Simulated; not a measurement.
Worked example: zone-centre phonon calculation of HgPt₃ (Cmmm, 4 atoms in the cell).

Method: LDA (PW92), default PAW files made with PBE (plane waves).

```xyz
4
Lattice="2.9056 -3.9607 0.0000 2.9056 3.9607 0.0000 0.0000 0.0000 2.8970" Properties=species:S:1:pos:R:3 pbc="T T T"
Hg     0.0000     0.0000     0.0000
Pt     2.9056     0.0000     0.0000
Pt     1.4528     1.9803     1.4485
Pt     1.4528    -1.9803     1.4485
```

Reference input (self-consistent single point, DFT, LDA (PW92), plane waves, default PAW files made with PBE): basis.ecutwfc = 420 eV; kpoints.mp_grid.grid = 7 7 11; hamiltonian.xc = lda; hamiltonian.pseudopotentials = {kind: paw} (the program's default PAW files); scf.occupations.method = fermi_dirac; scf.occupations.width = 0.1 eV. This run's input differs from it in these lines:

```diff
@@ -20,6 +20,5 @@
   occupations: { method: fermi_dirac, width: 0.1 }
-output:
-  forces: true
-  eigenvalues: true
-  stress: true
+  convergence: { dr2_threshold: 1.0e-07 eV }
+phonons:
+  method: dfpt
```

Output, abridged:

```
SCF iter   1: F=—  HF=-50257.322281 eV  |F-HF|=—  |Δ(HF+E_count)|=         —  Δρ=8.45e-3  dr2=2.67e-2  ethr=1.77e-3  ⟨swp⟩=5.9  Hψ=22850  notcnv=0  defer=104
all-band conjugate gradients solve this SCF's bands
preconditioner: auto → Kerker (q_TF=auto, 2.776 Å⁻¹)
SCF iter   2: F=—  HF=-50257.319167 eV  |F-HF|=—  |Δ(HF+E_count)|=   3.11e-3  Δρ=4.34e-3  dr2=7.21e-3  ethr=3.61e-5  ⟨swp⟩=1.9  Hψ=9352  notcnv=0  defer=107
SCF iter   3: F=—  HF=-50257.317162 eV  |F-HF|=—  |Δ(HF+E_count)|=   2.01e-3  Δρ=4.65e-4  dr2=2.00e-4  ethr=9.75e-6  ⟨swp⟩=2.0  Hψ=9052  notcnv=0  defer=107
SCF iter   4: F=—  HF=-50257.317121 eV  |F-HF|=—  |Δ(HF+E_count)|=   4.05e-5  Δρ=1.24e-4  dr2=3.68e-5  ethr=2.71e-7  ⟨swp⟩=1.4  Hψ=7942  notcnv=0  defer=107
SCF iter   5: F=—  HF=-50257.317116 eV  |F-HF|=—  |Δ(HF+E_count)|=   5.06e-6  Δρ=4.02e-5  dr2=1.07e-6  ethr=4.97e-8  ⟨swp⟩=2.2  Hψ=8457  notcnv=0  defer=107
SCF iter   6: F=-50257.317116 eV  HF=-50257.317116 eV  |F-HF|=1.83e-8  |Δ(HF+E_count)|=   2.65e-7  Δρ=7.10e-6  dr2=3.22e-8  ethr=1.35e-10  ⟨swp⟩=11.8  Hψ=45245  notcnv=0
SCF 1 converged in 6 iterations: F = -50257.317116 eV  dr2 = 3.22e-8
DFPT response loops at Γ: preconditioner auto → Kerker (q_TF=auto, 2.776 Å⁻¹) (partly filled bands, converged f_vac=0.000) …
Free energy (F): -50257.317116 eV
Internal energy: -50257.207181 eV  (E = F + TS)
E sigma→0 (E₀):  -50257.262148 eV
Entropy (-TS):   -0.109935 eV (-27.484 meV/atom)
Fermi energy:    20.604726 eV
--- Phonons (Γ-DFPT): 9 representative perturbations + reference, on 150 of 539 k-points (Σ response iterations 39) ---
  k mesh reduced under 4 symmetry operations, with k and −k counted as one. Each operation leaves every solved displacement unchanged or reverses it
  ASR residual: 6.445e-3 → 0.000e0 eV/Å²; symmetrization residual: 5.602e-7 eV/Å²
  ASR residual per site (eV/Å²): 1.65e-3 6.45e-3 2.31e-3 2.31e-3
  Γ frequencies (cm⁻¹): 0.00 0.00 0.00 55.49 56.17 64.66 76.89 100.46 100.78 139.13 155.70 162.36
  non-analytic LO–TO correction: not included (Born effective charges unavailable; polar crystals: no LO–TO splitting at Γ)
```

The run converged in 6 iterations. 

Summary of the result:
| Item | Value |
|---|---|
| Free energy E − TS (on the zero of these files) | -50257.3171 eV |
| Fermi level (on the code's own zero) | 20.60 eV |
| Zone-centre frequencies (cm⁻¹; negative means imaginary) | 0, 0, 0, 55, 56, 65, 77, 100, 101, 139, 156, 162 |

The starting cell comes from a database of computed structures (which also holds hypothetical and non-ambient phases and stackings), without a prior relaxation at this level. Its lattice was rescaled by up to half a per cent. Spin polarisation is off.

Cost on one core of a shared machine: roughly 9 min.

Keys are those of the program.
